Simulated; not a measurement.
```xyz
24
Lattice="4.3699 0.0000 0.0000 -2.1850 3.7845 0.0000 0.0000 0.0000 38.4598" Properties=species:S:1:pos:R:3 pbc="T T T"
Zn     0.0000     0.0000    -0.0648
Se     0.0000     0.0000     2.4064
Zn     0.0000     2.5230     3.1095
Se     0.0000     2.5230     5.5825
Zn     2.1850     1.2615     6.2820
Se     2.1850     1.2615     8.7552
Zn     0.0000     0.0000     9.4543
Se     0.0000     0.0000    11.9276
Zn     0.0000     2.5230    12.6268
Se     0.0000     2.5230    15.1002
Zn     2.1850     1.2615    15.7993
Se     2.1850     1.2615    18.2727
Zn     0.0000     0.0000    18.9717
Se     0.0000     0.0000    21.4452
Zn     0.0000     2.5230    22.1441
Se     0.0000     2.5230    24.6176
Zn     2.1850     1.2615    25.3162
Se     2.1850     1.2615    27.7899
Zn     0.0000     0.0000    28.4881
Se     0.0000     0.0000    30.9618
Zn     0.0000     2.5230    31.6591
Se     0.0000     2.5230    34.1330
Zn     2.1850     1.2615    34.8322
Te     2.1850     1.2615    37.4923
```

Method: PBE (plane waves to 420 eV, PAW). Scalar-relativistic, without spin–orbit coupling; with elements this heavy it can move edges by tenths of an eV. Its k-point mesh 6×6×1, Fermi–Dirac width 0.01 eV.

Task: This cell holds two materials in layers. Name them, and give its gap.

Result: A (111) superlattice of 11 double layers of ZnSe and 1 of ZnTe (both in the zinc blende type), in-plane lattice that of ZnTe; the cell holds Zn12Se11Te1.
| Property | Result |
|---|---|
| strain of bulk ZnSe held on this lattice, in plane and along the normal | +7.80 %, then -4.10 % |
| PBE gap of the superlattice over the mesh and listed points off it | 0.47 eV |
